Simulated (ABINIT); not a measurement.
**ABINIT run on Al3GaN4 (P-43m, 8 atoms in the cell): self-consistent single point**

Method: LDA (PW92), norm-conserving pseudopotentials (PseudoDojo nc-sr-04 LDA standard) (plane waves; ABINIT 10.0.3).

This input was run:

```
# Al3GaN4, PseudoDojo nc-sr-04 LDA standard
pp_dirpath "./"
pseudos "Al.upf, Ga.upf, N.upf"
acell 3*1.0 Angstrom
rprim
         4.4014400000    0.0000000000    0.0000000000
         0.0000000000    4.4014400000    0.0000000000
         0.0000000000    0.0000000000    4.4014400000
natom 8
ntypat 3
znucl 13 31 7
typat 1 1 1 2 3 3 3 3
xred
         0.5000000000    0.5000000000    0.0000000000
         0.0000000000    0.5000000000    0.5000000000
         0.5000000000    0.0000000000    0.5000000000
         0.0000000000    0.0000000000    0.0000000000
         0.7441600000    0.7441600000    0.2558400000
         0.7441600000    0.2558400000    0.7441600000
         0.2558400000    0.2558400000    0.2558400000
         0.2558400000    0.7441600000    0.7441600000
ecut 42
occopt 3
tsmear 0.00073499
nband 28
kptopt 1
ngkpt 6 6 6
nshiftk 1
shiftk 0 0 0
nstep 60
tolvrs 1.0e-11
prtwf 0
prtden 0
enunit 2
```

Output, abridged:

```
 Symmetries : space group P-4 3 m (#215); Bravais cP (primitive cubic)

 -outvars: echo values of preprocessed input variables --------
            acell      1.8897261329E+00  1.8897261329E+00  1.8897261329E+00 Bohr
             ecut      4.20000000E+01 Hartree
           enunit           2
              ixc       -1012
         kptrlatt        6    0    0      0    6    0      0    0    6
          kptrlen      4.99050971E+01
            natom           8
            nband          28
            ngfft          50      50      50
             nkpt          20
            nstep          60
             nsym          24
           ntypat           3
           occopt           3
            rprim      4.4014400000E+00  0.0000000000E+00  0.0000000000E+00
                       0.0000000000E+00  4.4014400000E+00  0.0000000000E+00
                       0.0000000000E+00  0.0000000000E+00  4.4014400000E+00
          spgroup         215
           tolvrs      1.00000000E-11
           tsmear      7.34990000E-04 Hartree
            typat      1  1  1  2  3  3  3  3
             xred      5.0000000000E-01  5.0000000000E-01  0.0000000000E+00
                       0.0000000000E+00  5.0000000000E-01  5.0000000000E-01
                       5.0000000000E-01  0.0000000000E+00  5.0000000000E-01
                       0.0000000000E+00  0.0000000000E+00  0.0000000000E+00
                       7.4416000000E-01  7.4416000000E-01  2.5584000000E-01
                       7.4416000000E-01  2.5584000000E-01  7.4416000000E-01
                       2.5584000000E-01  2.5584000000E-01  2.5584000000E-01
                       2.5584000000E-01  7.4416000000E-01  7.4416000000E-01
            znucl       13.00000   31.00000    7.00000

== DATASET  1 ==================================================================

 Real(R)+Recip(G) space primitive vectors, cartesian coordinates (Bohr,Bohr^-1):
 R(1)=  8.3175162  0.0000000  0.0000000  G(1)=  0.1202282  0.0000000  0.0000000
 R(2)=  0.0000000  8.3175162  0.0000000  G(2)=  0.0000000  0.1202282  0.0000000
 R(3)=  0.0000000  0.0000000  8.3175162  G(3)=  0.0000000  0.0000000  0.1202282
 Unit cell volume ucvol=  5.7541472E+02 bohr^3
 Angles (23,13,12)=  9.00000000E+01  9.00000000E+01  9.00000000E+01 degrees

 getcut: wavevector=  0.0000  0.0000  0.0000  ngfft=  50  50  50
         ecut(hartree)=     42.000   => boxcut(ratio)=   2.06057

12 -1012 2 -1 1854                            pspcod,pspxc,lmax,lloc,mmax
     nproj     2     2     2

12 -1012 2 -1 1858                            pspcod,pspxc,lmax,lloc,mmax
     nproj     2     2     2

12 -1012 1 -1 1058                            pspcod,pspxc,lmax,lloc,mmax
     nproj     2     2     0

   1.99660036E+03                                ecore*ucvol(ha*bohr**3)

_setup2: Arith. and geom. avg. npw (full set) are    7480.282    7480.267

--- !BeginCycle
solver: {iscf: 7, nstep: 60, nline: 4, wfoptalg: 0, }
tolerances: {tolvrs: 1.00E-11, }
...

     iter   Etot(hartree)      deltaE(h)  residm     vres2
 ETOT  1  -120.88497165320    -1.209E+02 5.413E-01 9.781E+03
 ETOT  2  -123.10173150372    -2.217E+00 1.038E-01 1.263E+04
 ETOT  3  -125.12258347425    -2.021E+00 4.971E-02 1.268E+03
 ETOT  4  -125.15430448853    -3.172E-02 1.625E-02 1.119E+03
 ETOT  5  -125.11855770367     3.575E-02 2.279E-03 1.272E+03
 ETOT  6  -125.24803198931    -1.295E-01 1.858E-02 5.651E+02
   [... 8 lines left out ...]
 ETOT 15  -125.29920647559    -2.017E-10 1.163E-03 3.969E-07
 ETOT 16  -125.29920647570    -1.098E-10 3.148E-04 5.164E-08
 ETOT 17  -125.29920647571    -1.542E-11 7.803E-04 4.313E-09
 ETOT 18  -125.29920647572    -3.368E-12 1.965E-04 4.623E-10
 ETOT 19  -125.29920647572    -2.260E-12 4.467E-04 1.414E-12

 At SCF step   19       vres2   =  1.41E-12 < tolvrs=  1.00E-11 =>converged.

 Cartesian components of stress tensor (hartree/bohr^3)
  sigma(1 1)=  1.77503703E-04  sigma(3 2)=  0.00000000E+00
  sigma(2 2)=  1.77503703E-04  sigma(3 1)=  0.00000000E+00
  sigma(3 3)=  1.77503703E-04  sigma(2 1)=  0.00000000E+00

 ----iterations are completed or convergence reached----

 reduced coordinates (array xred) for    8 atoms
       0.500000000000      0.500000000000      0.000000000000
       0.000000000000      0.500000000000      0.500000000000
       0.500000000000      0.000000000000      0.500000000000
       0.000000000000      0.000000000000      0.000000000000
       0.744160000000      0.744160000000      0.255840000000
       0.744160000000      0.255840000000      0.744160000000
       0.255840000000      0.255840000000      0.255840000000
       0.255840000000      0.744160000000      0.744160000000
 cartesian forces (eV/Angstrom) at end:
    1     -0.00000000000000    -0.00000000000000    -0.00000000000000
    2     -0.00000000000000    -0.00000000000000    -0.00000000000000
    3     -0.00000000000000    -0.00000000000000    -0.00000000000000
    4     -0.00000000000000    -0.00000000000000    -0.00000000000000
    5      0.06266738963021     0.06266738963021    -0.06266738963021
    6      0.06266738963021    -0.06266738963021     0.06266738963021
    7     -0.06266738963021    -0.06266738963021    -0.06266738963021
    8     -0.06266738963021     0.06266738963021     0.06266738963021
 frms,max,avg= 4.4312536E-02 6.2667390E-02   0.000E+00  0.000E+00  0.000E+00 e/A
 length scales=  1.889726132886  1.889726132886  1.889726132886 bohr
              =  1.000000000000  1.000000000000  1.000000000000 angstroms
 Fermi (or HOMO) energy (hartree) =   0.24966   Average Vxc (hartree)=  -0.41619
 Eigenvalues (hartree) for nkpt=  20  k points:
 kpt#   1, nband= 28, wtk=  0.00463, kpt=  0.0000  0.0000  0.0000 (reduced coord)
  -0.35651   -0.29996   -0.29996   -0.29996   -0.27750   -0.27750   -0.23136   -0.23136
  -0.23136   -0.01753    0.01594    0.01594    0.12196    0.12196    0.12196    0.12290
   0.12290    0.12290    0.19581    0.19581    0.19581    0.32049    0.32049    0.32049
   0.32642    0.44823    0.51004    0.51004
      occupation numbers for kpt#   1
   2.00000    2.00000    2.00000    2.00000    2.00000    2.00000    2.00000    2.00000
   2.00000    2.00000    2.00000    2.00000    2.00000    2.00000    2.00000    2.00000
   2.00000    2.00000    2.00000    2.00000    2.00000    0.00000    0.00000    0.00000
   0.00000    0.00000    0.00000    0.00000
 prteigrs : prtvol=0 or 1, do not print more k-points.

 Fermi (or HOMO) energy (eV) =   6.79359   Average Vxc (eV)= -11.32507
 Eigenvalues (   eV  ) for nkpt=  20  k points:
 kpt#   1, nband= 28, wtk=  0.00463, kpt=  0.0000  0.0000  0.0000 (reduced coord)
  -9.70102   -8.16241   -8.16241   -8.16241   -7.55128   -7.55128   -6.29564   -6.29564
  -6.29564   -0.47710    0.43368    0.43368    3.31880    3.31880    3.31880    3.34436
   3.34436    3.34436    5.32829    5.32829    5.32829    8.72108    8.72108    8.72108
   8.88222   12.19685   13.87886   13.87886
 prteigrs : prtvol=0 or 1, do not print more k-points.

--- !EnergyTerms
comment             : Components of total free energy in Hartree
kinetic             :  9.45276172243069E+01
hartree             :  3.78538137660012E+01
xc                  : -3.64011669360745E+01
Ewald energy        : -8.26187180548540E+01
psp_core            :  3.46984584895836E+00
local_psp           : -1.00674910949747E+02
non_local_psp       : -4.14556873743095E+01
internal            : -1.25299206475718E+02
'-kT*entropy'       :  1.31711882752600E-15
total_energy        : -1.25299206475718E+02
total_energy_eV     : -3.40956480476417E+03
band_energy         : -2.60028789711544E+00
...

-Cartesian components of stress tensor (GPa)         [Pressure= -5.2223E+00 GPa]
- sigma(1 1)=  5.22233836E+00  sigma(3 2)=  0.00000000E+00
- sigma(2 2)=  5.22233836E+00  sigma(3 1)=  0.00000000E+00
- sigma(3 3)=  5.22233836E+00  sigma(2 1)=  0.00000000E+00

 Calculation completed.
```

The run converged in 19 iterations.

The starting cell comes from a database of computed structures (which also holds hypothetical and non-ambient phases and stackings), without a prior relaxation at this level. With a pressure of about -5 GPa the cell is away from its equilibrium volume at this level.

Cost on one core of a shared machine: roughly 3 min.
